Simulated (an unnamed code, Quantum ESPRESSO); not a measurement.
# LuIn₃ (Pm-3m, 4 atoms in the cell) computed with different codes at matched settings

Self-consistent single point.

```
LuIn3
1.0
    4.57392     0.00000     0.00000
    0.00000     4.57392     0.00000
    0.00000     0.00000     4.57392
Lu In
1 3
Cartesian
  0.00000   0.00000   0.00000
  2.28696   0.00000   2.28696
  0.00000   2.28696   2.28696
  2.28696   2.28696   0.00000
```

Shared settings, as the unnamed code writes them: kpoints.mp_grid.grid = 6 6 6; magnetization.spin_orbit = true; scf.occupations.method = fermi_dirac; scf.occupations.width = 0.05 eV. Potentials and cutoffs stand in the table.

```json
[
 {"code": "unnamed code", "model": "PBEsol with spin-orbit coupling, default PAW files made with PBE", "pressure (GPa)": "-2.35", "cutoff": "420 eV"},
 {"code": "Quantum ESPRESSO", "model": "PBEsol, spin-orbit coupling, PSlibrary fully relativistic ultrasoft (PBE) pseudopotentials", "pressure (GPa)": "-3.46", "cutoff": "55 Ry"}
]
```

The spread over the programs that give each value: pressure within 1.11 GPa. The potentials differ in more than their make: the unnamed code treats the Lu 4f shell as valence (64 electrons in the cell), while the Quantum ESPRESSO run keeps it in the core (50 electrons), so the spread isn't one between codes alone.

The unnamed code's pressure is given at a fixed set of plane waves, as the other plane-wave codes print theirs; with its correction for the finite basis it is -2.31 GPa.

The starting cell comes from a database of computed structures (which also holds hypothetical and non-ambient phases and stackings), without a prior relaxation at this level.

Left out of this page: Elk and FLEUR (not drawn, or without a comparable value).

Keys are those of the unnamed code.
